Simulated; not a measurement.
Start of a relaxation of Ga(N,P) alloy cell Ga8N7P (wurtzite start), prepared with a machine-learned potential:

```yaml
crystal:
  lattice:
    - [6.68106, 0.00000, 0.00000]
    - [0.00000, 5.75416, 0.00215]
    - [0.00000, 0.00202, 5.32226]
  atoms:
    - { symbol: Ga, position: [0.99461, 0.33070, 0.00297] }
    - { symbol: Ga, position: [0.50539, 0.33070, 0.00297] }
    - { symbol: Ga, position: [0.25000, 0.83729, 0.93758] }
    - { symbol: Ga, position: [0.75000, 0.83361, 0.00305] }
    - { symbol: Ga, position: [0.25000, 0.21984, 0.50831] }
    - { symbol: Ga, position: [0.75000, 0.15514, 0.50622] }
    - { symbol: Ga, position: [0.53358, 0.64561, 0.51232] }
    - { symbol: Ga, position: [0.96642, 0.64561, 0.51232] }
    - { symbol: N, position: [0.98522, 0.33145, 0.37705] }
    - { symbol: N, position: [0.51478, 0.33145, 0.37705] }
    - { symbol: P, position: [0.25000, 0.83615, 0.38157] }
    - { symbol: N, position: [0.75000, 0.83281, 0.37503] }
    - { symbol: N, position: [0.25000, 0.19345, 0.87543] }
    - { symbol: N, position: [0.75000, 0.15989, 0.87962] }
    - { symbol: N, position: [0.51405, 0.65816, 0.87826] }
    - { symbol: N, position: [0.98595, 0.65816, 0.87826] }
```

These are PBE (plane waves to 420 eV, PAW) values and carry that method's errors. Scalar-relativistic, without spin–orbit coupling. Its k-point mesh 3×4×4, Fermi–Dirac width 0.01 eV.

Held fixed: nothing of the cell; free forces relaxed under 0.03 eV/Å.

### Question
What does it relax into, and how much energy is released?

### Answer
The energy falls by 0.145 eV, and the end has space group Pm, which the start had and the run cannot lower.

```yaml
crystal:
  lattice:
    - [6.61610, 0.00000, 0.00000]
    - [0.00000, 5.71204, 0.00408]
    - [0.00000, 0.00378, 5.37889]
  atoms:
    - { symbol: Ga, position: [0.99683, 0.33283, 0.00680] }
    - { symbol: Ga, position: [0.50317, 0.33283, 0.00680] }
    - { symbol: Ga, position: [0.25000, 0.83395, 0.94278] }
    - { symbol: Ga, position: [0.75000, 0.83284, 0.00673] }
    - { symbol: Ga, position: [0.25000, 0.21192, 0.50937] }
    - { symbol: Ga, position: [0.75000, 0.15524, 0.50659] }
    - { symbol: Ga, position: [0.52757, 0.64996, 0.50955] }
    - { symbol: Ga, position: [0.97243, 0.64996, 0.50955] }
    - { symbol: N, position: [0.98807, 0.33135, 0.37858] }
    - { symbol: N, position: [0.51193, 0.33135, 0.37858] }
    - { symbol: P, position: [0.25000, 0.83670, 0.36938] }
    - { symbol: N, position: [0.75000, 0.83333, 0.37608] }
    - { symbol: N, position: [0.25000, 0.18351, 0.87593] }
    - { symbol: N, position: [0.75000, 0.16283, 0.88108] }
    - { symbol: N, position: [0.50991, 0.66071, 0.87509] }
    - { symbol: N, position: [0.99009, 0.66071, 0.87509] }
```
